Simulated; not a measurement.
How far PBE and r2SCAN part for SnTe, biaxial strain +0.19 %, plane normal [110], relaxed out of plane

Take SnTe in the rock salt structure (space group Fm-3m, No. 225; a = 6.409 Å) as the base. Axes: x, y, z lie along the cube axes.

(Cell as relaxed with PBE.)

Levels (PAW): PBE (420 eV, no SOC); r2SCAN (500 eV, scalar-relativistic without spin-orbit coupling).

Each level relaxes its own structure.

```csv
base,PBE,r2SCAN
volume per atom,32.91 Å³,32.30 Å³
lattice parameter a,6.409 Å,6.370 Å
band gap,0.05 eV,0.13 eV
```

The change: tensile biaxial strain of 0.19 % in the plane normal to [110], as in epitaxy on a mismatched substrate; the out-of-plane cell vector and the atoms relax.

| quantity | PBE | r2SCAN |
|---|---|---|
| band gap | zero | [?] |
| energy relative to the base (free energy F) | +0.1 meV/atom | [?] |
| shortest interatomic distance | 3.206 Å | [?] |
| pressure (mean of the normal stresses, compression positive) | -0.1 GPa | [?] |

What does r2SCAN give?


- band gap, r2SCAN: 0.12 eV
- energy relative to the base (free energy F), r2SCAN: +0.1 meV/atom
- shortest interatomic distance, r2SCAN: 3.186 Å
- pressure (mean of the normal stresses, compression positive), r2SCAN: -0.1 GPa

They disagree on the band gap; PBE's shortest interatomic distance lies 0.020 Å above r2SCAN's (0.6 %); the two agree on the energy relative to the base and pressure. Neither level is exact; r2SCAN is the comparison here, not a measurement.

A biaxial case was relaxed in a doubled cell and then solved in the primitive one. With Te present, leaving out spin-orbit coupling can change the band edges. No phonon test of stability was made. All final runs are without spin polarisation. Gaps under 0.05 eV, about the width of the smearing, are given as zero. The zero or small gap of SnTe can change with the level of theory.
